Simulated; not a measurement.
Consider PbSe in the rock salt structure (space group Fm-3m, No. 225; a = 6.218 Å). Axes: x, y, z lie along the cube axes.

Level of theory: PBE, scalar-relativistic without spin-orbit coupling.

Strains are applied to the cell and any free atomic positions relax; under biaxial strain the out-of-plane vector relaxes too.

One change was made to it. Results:

The shortest interatomic distance increases by 0.004 Å to 3.113 Å; the valley order (the lowest conduction-band minima on the path, energy above the VBM, named in the base's zone) goes from L along ⟨111⟩ 0.43 eV; a point along ⟨110⟩, about 0.6 Å⁻¹ from Γ 1.22 eV to L along [111] 0.40 eV; L along [1-11] 0.45 eV; a point along [01-1], about 0.6 Å⁻¹ from Γ 1.24 eV; the smallest direct gap hardly moves (0.43 eV against 0.44 eV).

Question: What was done to the base?
A) biaxial strain +2.50 %, plane normal [111], relaxed out of plane
B) biaxial strain −1.25 %, plane normal [111], relaxed out of plane
C) biaxial strain +0.42 %, plane normal [111], relaxed out of plane
D) biaxial strain −1.67 %, plane normal [111], relaxed out of plane
E) biaxial strain −2.08 %, plane normal [111], relaxed out of plane

Answer: C, biaxial strain +0.42 %, plane normal [111], relaxed out of plane. For comparison, the valley order in the other runs: biaxial strain +2.50 %, plane normal [111], relaxed out of plane gives L along [111] 0.23 eV; L along [1-11] 0.48 eV; a point along [01-1], about 0.6 Å⁻¹ from Γ 1.32 eV; biaxial strain −2.08 %, plane normal [111], relaxed out of plane gives L along [1-1-1] 0.11 eV; L along [111] 0.40 eV; a point along [1-10], about 0.6 Å⁻¹ from Γ 0.88 eV; biaxial strain −1.25 %, plane normal [111], relaxed out of plane gives L along [1-1-1] 0.25 eV; L along [111] 0.41 eV; a point along [1-10], about 0.6 Å⁻¹ from Γ 1.02 eV; biaxial strain −1.67 %, plane normal [111], relaxed out of plane gives L along [1-1-1] 0.18 eV; L along [111] 0.40 eV; a point along [1-10], about 0.6 Å⁻¹ from Γ 0.95 eV.

With Pb present, leaving out spin-orbit coupling can change the band edges. Whether these cells are dynamically stable was not tested. The zero or small gap of PbSe under biaxial strain +2.50 %, plane normal [111], relaxed out of plane, PbSe under biaxial strain −2.08 %, plane normal [111], relaxed out of plane, PbSe under biaxial strain −1.25 %, plane normal [111], relaxed out of plane and PbSe under biaxial strain −1.67 %, plane normal [111], relaxed out of plane can change with the level of theory.
